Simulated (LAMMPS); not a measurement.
LAMMPS 22 Jul 2025, classical MD, AIREBO (CH.airebo): C, 21952 atoms.

```json
{
 "potential": "AIREBO, CH.airebo",
 "copies_of_the_repeat_unit": "14×14×14",
 "shape (slab and sphere leave vacuum in the box)": "bulk",
 "temperature": "800 K",
 "neighbor_skin": "2 Å",
 "neigh_modify": "every 1 delay 0 check yes",
 "thermo": "10",
 "newton": "on (default)",
 "atom_modify sort (bins of 2 Å where set)": "1000 (default)",
 "comm_style": "brick (default)",
 "box": "49.9 × 49.9 × 49.9 Å",
 "start": "generated diamond lattice, warmed in an untimed run",
 "compared_values": "energy and forces of the first step, drift over the run"
}
```

Hardware: Arm Neoverse V2, 96 cores on 1 socket, no SMT, 1 L3 cache group; 94 cores' worth of CPU time may be used.

Times are wall-clock medians of two to five runs, from launch to exit, with nothing else on the machine. Unless noted, each process is bound to its own block of adjacent cores. Build: PyPI wheel: MPICH, OPENMP and OPT packages. Other compilers and libraries give other times. Scratch files lie in a memory file system. A preparatory run goes ahead and isn't timed.

First run (48 ranks, task = MD, nve, steps = 200, timestep = 1 fs):

```
Loop time of 2.85436 on 48 procs for 200 steps with 21952 atoms

Performance: 6.054 ns/day, 3.964 hours/ns, 70.068 timesteps/s, 1.538 Matom-step/s
97.6% CPU use with 48 MPI tasks x 1 OpenMP threads

MPI task timing breakdown:
Section |  min time  |  avg time  |  max time  |%varavg| %total
---------------------------------------------------------------
Pair    | 2.6227     | 2.7168     | 2.8103     |   2.6 | 95.18
Neigh   | 0          | 0          | 0          |   0.0 |  0.00
Comm    | 0.038357   | 0.1311     | 0.22439    |  11.9 |  4.59
Output  | 0.00062602 | 0.00075347 | 0.0013631  |   0.0 |  0.03
Modify  | 0.0011696  | 0.0012568  | 0.0013829  |   0.2 |  0.04
Other   |            | 0.004432   |            |       |  0.16

Nlocal:        457.333 ave         474 max         441 min
Histogram: 3 4 5 6 4 9 6 3 4 4
Nghost:        9229.17 ave        9268 max        9204 min
Histogram: 5 9 10 8 1 3 3 3 3 3
Neighs:              0 ave           0 max           0 min
Histogram: 48 0 0 0 0 0 0 0 0 0
FullNghs:       616657 ave      639088 max      594477 min
Histogram: 3 4 6 5 4 9 5 4 4 4

Total # of neighbors = 29599544
Ave neighs/atom = 1348.3757
Neighbor list builds = 0
Dangerous builds = 0
```

Second run:

```
Loop time of 1.03705 on 48 procs for 66 steps with 21952 atoms

Performance: 16.496 ns/day, 1.455 hours/ns, 63.642 timesteps/s, 1.397 Matom-step/s
96.9% CPU use with 48 MPI tasks x 1 OpenMP threads

MPI task timing breakdown:
Section |  min time  |  avg time  |  max time  |%varavg| %total
---------------------------------------------------------------
Pair    | 0.86961    | 0.89945    | 0.92451    |   1.5 | 86.73
Neigh   | 0.077878   | 0.079118   | 0.081399   |   0.3 |  7.63
Comm    | 0.029198   | 0.056198   | 0.086034   |   5.8 |  5.42
Output  | 0.00022213 | 0.00026955 | 0.00048234 |   0.0 |  0.03
Modify  | 0.00039231 | 0.00042529 | 0.00045985 |   0.0 |  0.04
Other   |            | 0.001591   |            |       |  0.15

Nlocal:        457.333 ave         477 max         436 min
Histogram: 1 3 3 8 5 13 4 6 2 3
Nghost:        9229.85 ave        9272 max        9206 min
Histogram: 5 14 7 7 2 3 2 2 2 4
Neighs:              0 ave           0 max           0 min
Histogram: 48 0 0 0 0 0 0 0 0 0
FullNghs:       616561 ave      643034 max      587188 min
Histogram: 1 2 4 7 5 13 5 6 2 3

Total # of neighbors = 29594948
Ave neighs/atom = 1348.1664
Neighbor list builds = 1
Dangerous builds = 0
```

Read the step counts and rates off the two logs. Which of these changes turns the first timing block into the second?
A. steps = 66, timestep = 3 fs
B. steps = 800, timestep = 0.25 fs
C. steps = 400, timestep = 0.5 fs
D. task = MD, npt

A, steps = 66, timestep = 3 fs. The largest move is in pair forces (Pair): 2.7 s to 0.90 s. The steps go from 200 to 66, over nearly the same simulated time. The longer timestep costs accuracy: the total energy drifts by 6.3 meV/atom, against 0.026 meV/atom at 1 fs. The other changes gave 3.2 s (task = MD, npt), 12 s (steps = 800, timestep = 0.25 fs), 6.0 s (steps = 400, timestep = 0.5 fs), against 1.4 s here and 3.2 s at first.
